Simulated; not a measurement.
zinc blende CdS, (110) cell, strained to GaAs (CdS held in this type, which need not be the stable form; held in plane at the lattice of GaAs) (the substrate's cell is 0.1 % off cubic on its mesh, so the two in-plane strains differ): strain -3.00 and -3.10 % in plane, +3.13 % along the normal after relaxing.

```
CELL_PARAMETERS angstrom
      4.06417     0.00000     0.00000
      0.00000     5.74176     0.00000
      0.00000     0.00000     4.32104
ATOMIC_POSITIONS crystal
  Cd 0.00000 0.99291 0.00000
  S  0.50000 0.25709 0.00000
  Cd 0.50000 0.49291 0.50000
  S  0.00000 0.75709 0.50000
```

Values marked by level come from PBE (plane waves to 420 eV, PAW); PBE with spin-orbit coupling (plane waves to 420 eV, PAW); HSE06 (plane waves to 420 eV, PAW). Geometries and values that name no level are of the first. Values not marked SOC have no spin–orbit coupling; PBE gaps are too small against experiment. Its k-point mesh 8×6×7, Fermi–Dirac width 0.01 eV. HSE06 ran on meshes of its own (5×4×5); its edges and gaps are taken over the mesh and over extra points off it, mostly where PBE has its edges.

All levels ran on one geometry.

```csv
level,mesh,gap (eV),valence edge over the mean potential (eV),conduction edge (eV)
PBE,8×6×7,0.99,1.24,2.23
HSE06,5×4×5,2.00,0.60,2.60
PBE+SOC,8×6×7,0.99,1.25,2.23
```
